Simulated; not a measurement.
# A computed series for SiC: response to strain

Base system: SiC (space group P6_3mc, No. 186; a = 3.078 Å, c = 10.076 Å).

Strains are applied to the cell and any free atomic positions relax.

Method: PBEsol (plane waves to 420 eV, PAW, no spin-orbit coupling).

Candidates:
(a) isotropic strain +2.25 %
(b) isotropic strain +3.00 %
(c) isotropic strain +1.50 %
(d) isotropic strain +0.75 %

Notes on the quantities. energy relative to the base: free energy F.

Question: Order them by energy relative to the base, highest first.

Answer: (b) isotropic strain +3.00 % (+53 meV/atom), (a) isotropic strain +2.25 % (+31 meV/atom), (c) isotropic strain +1.50 % (+14 meV/atom), (d) isotropic strain +0.75 % (+3.6 meV/atom)

Whether these cells are dynamically stable was not tested.

The program is an electronic-structure code.
